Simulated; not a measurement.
Consider a (001) superlattice of 6 double layers of CdTe and 2 of HgSe (both in the zinc blende type), in-plane lattice that of HgSe; the cell holds Cd6Te6Hg2Se2; its two interfaces are unlike, and offsets are their mean.

These are PBE (plane waves to 420 eV, PAW) values and carry that method's errors. No spin–orbit coupling; with elements this heavy it can move edges by tenths of an eV. Its k-point mesh 7×7×1, Fermi–Dirac width 0.01 eV.

### Question
Predict its period and gap.

### Answer
* **period**: 27.46 Å
* **in-plane lattice vector**: 4.428 Å
* **strain of bulk CdTe held on this lattice, in plane and along the normal**: -5.37 %, then +6.72 %
* **PBE gap of the superlattice over the mesh and listed points off it**: under 0.05 eV
